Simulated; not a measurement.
A structure of AlN-ML on WSSe (WSSe trigonal-prismatic (1H); with Se of the lower layer towards Al/N of the upper; AlN-ML a predicted or substrate-bound sheet, here free; layers strained to one cell) off equilibrium:

```xyz
5
Lattice="3.2215 0.0000 0.0000 -1.6107 2.7899 0.0000 0.0000 0.0000 24.6000" Properties=species:S:1:pos:R:3 pbc="T T T"
S      1.6107     0.9300     9.0000
W      0.0000     1.8599    10.5300
Se     1.6107     0.9300    12.2500
Al     0.0000     1.8599    15.6000
N      1.6107     0.9300    15.6000
```

Calculation: PBE (plane waves to 420 eV, PAW). Spin–orbit coupling is left out. Its k-point mesh 12×12×1, Fermi–Dirac width 0.01 eV. A dipole correction is on.

What forces act on the atoms (eV/Å, in the order given)?


```tsv
atom	Fx	Fy	Fz
S1	0.000	0.000	-0.331
W2	0.000	0.000	0.120
Se3	0.000	0.000	-0.064
Al4	0.000	0.000	0.098
N5	0.000	0.000	0.178
```
